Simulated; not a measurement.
SiC (P6_3mc), PBEsol with spin-orbit coupling, rigid bands. Band gap 2.12 eV, N_c = 1.05e19 cm⁻³ and N_v = 6.44e19 cm⁻³ at 300 K, conductivity masses along y (a = (3.08, 0.00, 0.00) Å; b = (-1.54, 2.66, 0.00) Å; c = (0.00, 0.00, 5.05) Å) of 0.434 mₑ (electrons) and 1.20 mₑ (holes). Take k_BT = 0.02585 eV.

Q: What built-in voltage has an abrupt junction with N_A = 1e17 and N_D = 1e18 cm⁻³, all dopants ionised?

A: V_bi = E_g/e − (k_BT/e) ln(N_c N_v/(N_A N_D)) = 2.12 − 0.02585 × 8.82 = 1.89 V, for the computed gap.

Q: Find the intrinsic carrier density and the intrinsic Fermi level.

A: n_i = √(N_c N_v) exp(−E_g/2k_BT) = 2.60e19 × exp(−41.00) = 4.1e1 cm⁻³. The level lies (k_BT/2) ln(N_v/N_c) = 23 meV from mid-gap (positive towards the conduction band). Each 0.1 eV added to the gap lowers n_i by a factor of 6.9.

Q: A film of it is 2 nm thick, with its normal along the direction named. Estimate the confinement energies in an infinite well.

A: ħ²π²/(2m t²) = 0.376 eV·nm²/(m/mₑ × t²) gives 217 meV for electrons and 78.3 meV for holes, so the gap would widen to about 2.41 eV. Finite barriers and nonparabolic bands lower this, and with several valleys or bands the heaviest mass along the normal sets the lowest level, not this average.

Rigid bands with the computed gap; masses take one relaxation time for all states.
